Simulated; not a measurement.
Consider the following.

```xyz
4
Lattice="2.6943 0.0000 0.0000 -1.3471 2.3333 0.0000 0.0000 0.0000 4.3760" Properties=species:S:1:pos:R:3 pbc="T T T"
Be     0.0000     1.5555     0.0007
Be     1.3471     0.7778     2.1887
O      0.0000     1.5555     1.6512
O      1.3471     0.7778     3.8393
```

Space group of this cell: P6_3mc, wurtzite. The cell is taken as given; by r2SCAN its mean pressure is -0.9 GPa.

Computed with r2SCAN (plane waves, PAW).

The current runs along the normal of the first two printed vectors; no spin-orbit coupling. Scaled by the factor s: both lengths across the current (ions clamped). The meshes follow the cell: 18×18×8 and 18×18 across at s = 0.98, 18×18×8 and 18×18 across at s = 1.00, 12×12×8 and 12×12 across at s = 1.02.

```
s     mean pressure (GPa)  band gap (eV)
----  -------------------  -------------
0.98                  8.8              ?
1.00                 -0.9           8.51
1.02                 -9.0           8.05
```

**Question.** Take the slope of the band gap against ln s from the two given rows, extrapolate to s = 0.98, and say what the run there gives.

**Answer.** Slope = (8.05 − 8.51) / ln 1.02 = -23.2 eV. The line gives 8.51 + (-23.2) × ln 0.98 = 8.98 eV. The run gives 8.92 eV, 0.06 eV under the line, 13 % of the predicted step.
